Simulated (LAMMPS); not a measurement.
Symmetric tilt boundaries about [1-10] in Al (fcc) at 0 K, each the lowest of many starting structures.

All values are model results, not measurements: classical force field (static), pair style eam/alloy, file Al_zhou.eam.alloy; code LAMMPS.

```csv
rotation (°),energy,Σ,excess volume,plane
38.9,0.278 J/m²,9,0.30 Å,(114)
70.5,0.274 J/m²,3,0.28 Å,(112)
109,0.027 J/m²,3,0.05 Å,(111)
130,0.309 J/m²,11,0.27 Å,(332)
```
